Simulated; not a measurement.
Troubleshooting the program: a failed run on Ru (P1, 4 atoms in the cell). The aim is a self-consistent single point with DFT, PBE, plane waves, default PAW files.

Input:

Input:
```yaml
# Ru
crystal:
  lattice:
    - [2.686080, 0.000000, 0.000000]
    - [-1.343040, 2.326214, 0.000000]
    - [0.000000, 0.000000, 8.642481]
  atoms:
    - { symbol: Ru, position: [-0.008217, 0.011442, -0.000811] }
    - { symbol: Ru, position: [0.027499, 0.015317, 0.502942] }
    - { symbol: Ru, position: [0.319244, 0.706858, 0.248721] }
    - { symbol: Ru, position: [0.661473, 0.266383, 0.749149] }
basis:
  ecutwfc: 65.0
kpoints:
  mp_grid: { grid: [11, 11, 3] }
hamiltonian:
  xc: pbe
  pseudopotentials: { kind: paw }
scf:
  occupations: { method: cold, width: 0.1 }
output:
  forces: true
  eigenvalues: true
  stress: true
```

Output, abridged:

```
SCF iter   1: F=—  HF=-22563.641590 eV  |F-HF|=—  |Δ(HF+E_count)|=         —  Δρ=1.42e0  dr2=9.17e2  ethr=1.77e-3  ⟨swp⟩=1.0  Hψ=11711  notcnv=0
all-band conjugate gradients solve this SCF's bands
preconditioner: auto → Kerker (q_TF=auto, 2.807 Å⁻¹)
SCF iter   2: F=—  HF=-22209.013892 eV  |F-HF|=—  |Δ(HF+E_count)|=    3.55e2  S|Δr|=    0.00e0  Δρ=9.84e-1  dr2=4.58e2  ethr=1.77e-3  ⟨swp⟩=3.0  Hψ=16205  notcnv=0  defer=288
   [... lines left out ...]
SCF iter   8: F=—  HF=-21839.340925 eV  |F-HF|=—  |Δ(HF+E_count)|=   3.81e-5  S|Δr|=    0.00e0  Δρ=1.27e-4  dr2=1.48e-5  ethr=1.89e-7  ⟨swp⟩=1.2  Hψ=6980  notcnv=0  defer=198
SCF iter   9: F=—  HF=-21839.338366 eV  |F-HF|=—  |Δ(HF+E_count)|=   2.56e-3  S|Δr|=    0.00e0  Δρ=2.06e-5  dr2=1.37e-7  ethr=2.31e-8  ⟨swp⟩=2.0  Hψ=8704  notcnv=0  defer=198
SCF iter  10: F=-21839.338366 eV  HF=-21839.338366 eV  |F-HF|=1.00e-8  |Δ(HF+E_count)|=   3.89e-8  S|Δr|=    0.00e0  Δρ=3.74e-6  dr2=1.19e-8  ethr=1.56e-10  ⟨swp⟩=9.1  Hψ=25064  notcnv=0
Error: refused after 10 iterations: one_centre_occupation = 2.63e0 (threshold 2.00e0); read on the Ru atom at site 0 (counted from 0), in its partial waves of l = 1. The loop had accepted its state. The figure is how many electrons the atom's PAW partial-wave expansion lays in one spin orbital inside its sphere. Of a state that the partial waves describe, at an atom whose sphere does not reach far into another's, it is at most what a level can hold: about one, and more with the corrected tetrahedra; the threshold leaves room over one. Most likely the run has filled a ghost state, a level that the dataset's projectors bind and the atom lacks (a dataset that is sound under one [...]
```

### Question
Diagnose the run.

### Answer
The fault is a basis or grid far too coarse for these potentials. The error of an incomplete plane-wave basis or grid does not cancel at such settings. To fix it, restore the cutoff that the potentials need and check convergence. The run ended without a result after 10 iterations.

An input that runs soundly differs in these lines (not the only fix; some lines may just follow from the change or write a value another way):
```diff
-basis:
-  ecutwfc: 65.0
```

With that input, the run converged in 7 iterations: free energy E − TS (on the zero of these files) -23514.1952 eV; Fermi level (on the code's own zero) 23.66 eV; pressure 8.94 GPa; largest force (vector length) 1.261 eV/Å (DFT, PBE, plane waves, default PAW files).

On the sound input: the starting cell was generated: these elements placed on a structure prototype, without a prior relaxation; it need not be a known phase or ordering of this composition. Its atoms were displaced at random from the sites of space group no. 194. Spin polarisation is off. With a pressure of about 9 GPa the cell is away from its equilibrium volume at this level. Forces in this geometry exceed 1 eV/Å. The program's pressure includes its estimate of the finite-basis (Pulay) stress.
